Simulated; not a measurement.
## Li3Bi: response to strain

Consider Li₃Bi (space group Fm-3m, No. 225; a = 6.6526 Å; a cell from a computed database, its experimental status unchecked). Axes: x, y, z lie along the cube axes.

Strains are applied to the cell and any free atomic positions relax; under biaxial strain the out-of-plane vector relaxes too.

Level of theory: PBEsol (PAW, no SOC).

Notes on the quantities. pressure: mean of the normal stresses, compression positive.

| change | volume per atom | smallest direct gap | pressure | electron mass |
|---|---|---|---|---|
| base | 18.40 Å³ | 1.09 eV | 0.00 GPa | 0.72 mₑ along k, 0.27 mₑ across (at X) |
| biaxial strain +0.57 %, plane normal [001], relaxed out of plane | 18.49 Å³ | 1.06 eV | -0.14 GPa | 0.70 mₑ along k, 0.28 mₑ across (at X) |
| biaxial strain +0.50 %, plane normal [110], relaxed out of plane | 18.57 Å³ | 1.03 eV | -0.26 GPa | 0.72 mₑ along k, 0.27 mₑ across (at T) |
| isotropic strain +0.33 % | 18.58 Å³ | 1.04 eV | -0.29 GPa | 0.72 mₑ along k, 0.27 mₑ across (at X) |
| isotropic strain +1.89 % | 19.46 Å³ | 0.83 eV | -1.50 GPa | 0.70 mₑ along k, 0.27 mₑ across (at X) |
| isotropic strain +3.88 % | 20.63 Å³ | 0.58 eV | -2.72 GPa | 0.67 mₑ along k, 0.26 mₑ across (off the special points) |
| uniaxial strain ε_zz = −1.02 % | 18.21 Å³ | 1.14 eV | 0.31 GPa | 0.71 mₑ along k, 0.28 mₑ across (at X) |

A biaxial case was relaxed in a doubled cell and then solved in the primitive one. With Bi present, leaving out spin-orbit coupling can change the band edges. Effective masses come from finite differences of ±0.01 Å⁻¹. Along k means along the line from Γ to the band edge. No phonon test of stability was made. k-point labels follow each cell's own Brillouin zone.
